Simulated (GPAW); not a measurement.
GPAW run on TaVCu (Imma, 6 atoms in the cell): self-consistent single point

Method: PBEsol, GPAW PAW datasets PBEsol (made by gpaw-setup) (plane waves; GPAW).

Input:

```python
from ase import Atoms
from ase.units import GPa
from gpaw import GPAW, PW

atoms = Atoms(['Ta', 'Ta', 'V', 'V', 'Cu', 'Cu'],
              cell=[[-2.359925, 2.488515, 3.549611],
                    [2.359925, -2.488515, 3.549611],
                    [2.359925, 2.488515, -3.549611]],
              scaled_positions=[[0.629490, 0.879490, 0.750000],
                                [0.370510, 0.120510, 0.250000],
                                [0.000000, 0.000000, 0.500000],
                                [0.000000, 0.500000, 0.000000],
                                [0.500000, 0.500000, 0.000000],
                                [0.000000, 0.500000, 0.500000]],
              pbc=True)

calc = GPAW(mode=PW(800),
            xc='PBEsol',
            kpts=(7, 7, 7),
            occupations={'name': 'methfessel-paxton', 'width': 0.05, 'order': 1},
            nbands=-12,
            convergence={'density': 1e-05, 'energy': 1e-05},
            symmetry={'symmorphic': False, 'tolerance': 0.0005},
            maxiter=100)

atoms.calc = calc

energy = atoms.get_potential_energy()
print('Energy (eV):', round(energy, 6))
forces = atoms.get_forces()
print('Forces (eV/Ang):')
print(forces.round(5))
stress = atoms.get_stress()
print('Stress (GPa, Voigt):', (stress / GPa).round(4))
```

Output, abridged:

```
Input parameters:
  convergence: {density: 1e-05,
                energy: 1e-05}
  kpts: [7 7 7]
  maxiter: 100
  mode: {ecut: 800.0,
         name: pw}
  nbands: -12
  occupations: {name: methfessel-paxton,
                order: 1,
                width: 0.05}
  symmetry: {symmorphic: False,
             tolerance: 0.0005}
  xc: PBEsol

species:
  Ta:
    name: Tantalum
    Z: 73.0
    valence: 13
    core: 60
    charge: 0.0
    file: Ta.PBEsol.gz

    # Using partial waves for Ta as LCAO basis

  V:
    name: Vanadium
    Z: 23.0
    valence: 13
    core: 10
    charge: 0.0
    file: V.PBEsol.gz

    # Using partial waves for V as LCAO basis

  Cu:
    name: Copper
    Z: 29.0
    valence: 11
    core: 18
    charge: 0.0
    file: Cu.PBEsol.gz

    # Using partial waves for Cu as LCAO basis

Reference energy: -989646.718680  # eV

Spin-paired calculation

site-packages/gpaw/utilities/gpts.py:44: UserWarning: Initial realspace grid (36,35,36) inconsistent with symmetries.
site-packages/gpaw/utilities/gpts.py:71: UserWarning: Using symmetrized grid: (36,36,36).

  warnings.warn('Using symmetrized grid: ({},{},{}).\n'.format(*N_c))
Convergence criteria:
 Maximum [total energy] change in last 3 cyles: 1e-05 eV / valence electron
 Maximum integral of absolute [dens]ity change: 1e-05 electrons / valence electron
 Maximum integral of absolute [eigenst]ate change: 4e-08 eV^2 / valence electron
 Maximum number of scf [iter]ations: 100

Symmetries present (total): 8
Symmetries with fractional translations: 4
343 k-points: 7 x 7 x 7 Monkhorst-Pack grid
64 k-points in the irreducible part of the Brillouin zone
       k-points in crystal coordinates                weights
   0:     0.00000000    0.00000000    0.00000000          1/343
   1:     0.14285714   -0.14285714   -0.14285714          2/343
   2:     0.14285714   -0.14285714    0.00000000          4/343
   [... 7 lines left out ...]
          ...
  63:     0.42857143    0.42857143    0.42857143          8/343

Wave functions: Plane wave expansion
  Cutoff energy: 800.000 eV
  Number of coefficients (min, max): 4260, 4310
  Pulay-stress correction: 0.000000 eV/Ang^3 (de/decut=0.000000)

Occupation numbers: Methfessel-Paxton:
  width: 0.0500  # eV
  order: 1

Eigensolver

Densities:
  Coarse grid: 36*36*36 grid
  Fine grid: 72*72*72 grid
  Total Charge: 0.000000

Density mixing:
  Method: separate
  Backend: pulay
  Linear mixing parameter: 0.05
  old densities: 5
  Damping of long wavelength oscillations: 50

Hamiltonian:
  XC and Coulomb potentials evaluated on a 72*72*72 grid
  External potential:
    NoExternalPotential

XC parameters: PBEsol with 2 nearest neighbor stencil

Number of atoms: 6
Number of atomic orbitals: 70
Number of bands in calculation: 49
Number of valence electrons: 74
Bands to converge: occupied

Density initialized from atomic densities
  49 bands from LCAO basis set

Atomic positions and initial magnetic moments

Positions:
   0 Ta     2.359925    1.244258    2.694084    ( 0.0000,  0.0000,  0.0000)
   1 Ta     0.000000    1.244258    0.855527    ( 0.0000,  0.0000,  0.0000)
   2 V      1.179963    1.244258   -1.774806    ( 0.0000,  0.0000,  0.0000)
   3 V      1.179963   -1.244258    1.774806    ( 0.0000,  0.0000,  0.0000)
   4 Cu     0.000000    0.000000    3.549611    ( 0.0000,  0.0000,  0.0000)
   5 Cu     2.359925    0.000000    0.000000    ( 0.0000,  0.0000,  0.0000)

Unit cell:
           periodic     x           y           z      points  spacing
  1. axis:    yes   -2.359925    2.488515    3.549611    36     0.1132
  2. axis:    yes    2.359925   -2.488515    3.549611    36     0.1092
  3. axis:    yes    2.359925    2.488515   -3.549611    36     0.0951

  Lengths:   4.935756   4.935756   4.935756
  Angles:  122.873536 119.445988  88.029241

Effective grid spacing dv^(1/3) = 0.1214

     iter     time        total  log10-change:
                         energy   eigst   dens
iter:   1 --:--:--   -63.160823
iter:   2 --:--:--   -49.506642   -0.16  -1.07
iter:   3 --:--:--   -49.008029   -1.08  -1.34
iter:   4 --:--:--   -47.926493   -0.75  -1.40
iter:   5 --:--:--   -47.704117   -1.54  -1.90
iter:   6 --:--:--   -47.630703   -1.88  -2.00
   [... 2 lines left out ...]
iter:   9 --:--:--   -47.597197   -3.40  -2.63
iter:  10 --:--:--   -47.603269   -3.00  -2.65
iter:  11 --:--:--   -47.597274   -2.91  -2.65
iter:  12 --:--:--   -47.595083   -4.04  -2.98
iter:  13 --:--:--   -47.594722   -4.46  -3.16
iter:  14 --:--:--   -47.594694c  -5.34  -3.43
iter:  15 --:--:--   -47.594678c  -5.86  -3.52
iter:  16 --:--:--   -47.594661c  -6.20  -3.61
iter:  17 --:--:--   -47.594695c  -5.54  -3.64
iter:  18 --:--:--   -47.594712c  -5.93  -3.68
iter:  19 --:--:--   -47.594711c  -6.21  -3.70
iter:  20 --:--:--   -47.594716c  -5.93  -3.73
iter:  21 --:--:--   -47.594722c  -6.39  -3.81
iter:  22 --:--:--   -47.594721c  -6.47  -3.92
iter:  23 --:--:--   -47.594722c  -6.51  -4.01
iter:  24 --:--:--   -47.594717c  -5.82  -4.09
iter:  25 --:--:--   -47.594714c  -7.05  -4.53
iter:  26 --:--:--   -47.594714c  -7.95c -4.68
iter:  27 --:--:--   -47.594714c  -7.88c -4.72
iter:  28 --:--:--   -47.594714c  -8.38c -4.84
iter:  29 --:--:--   -47.594714c  -8.21c -4.87
iter:  30 --:--:--   -47.594715c  -8.17c -4.93
iter:  31 --:--:--   -47.594714c  -8.64c -4.99
iter:  32 --:--:--   -47.594714c  -9.17c -5.10c

Converged after 32 iterations.

Dipole moment: (0.000000, -0.000000, -0.000000) |e|*Ang

Energy contributions relative to reference atoms: (reference = -989646.718680)

Kinetic:        -32.609267
Potential:      +23.775284
External:        +0.000000
XC:             -38.766272
Entropy (-ST):   +0.000242
Local:           +0.005380
SIC:             +0.000000
--------------------------
Free energy:    -47.594634
Extrapolated:   -47.594714

Showing only first 2 kpts
 Kpt  Band  Eigenvalues  Occupancy
  0    35      9.86601    2.00000
  0    36      9.91422    2.00000
  0    37     10.65829    0.79210
  0    38     11.90852   -0.00000

  1    35     10.31490    2.00000
  1    36     10.36282    2.00000
  1    37     10.89752   -0.00000
  1    38     11.24209   -0.00000

Fermi level: 10.65210

No gap
No difference between direct/indirect transitions
Energy (eV): -47.594714

Forces in eV/Ang:
  0 Ta    0.00000   -0.00000    0.00983
  1 Ta    0.00000    0.00000   -0.00983
  2 V     0.00000    0.00000    0.00000
  3 V     0.00000    0.00000    0.00000
  4 Cu    0.00000    0.00000    0.00000
  5 Cu    0.00000    0.00000    0.00000

Stress tensor:
    -0.017099     0.000000     0.000000
     0.000000    -0.012866     0.000000
     0.000000     0.000000    -0.010583
Stress (GPa, Voigt): [-2.7395 -2.0614 -1.6956  0.      0.      0.    ]
```

The run converged in 32 iterations. GPAW prints stress with tension positive.

The starting cell comes from a database of computed structures (which also holds hypothetical and non-ambient phases and stackings), without a prior relaxation at this level. Its lattice was rescaled by a random factor within 2.5 % of one. Spin-orbit coupling is off. Spin polarisation is off.

Cost on one core of a shared machine: roughly 10 min.
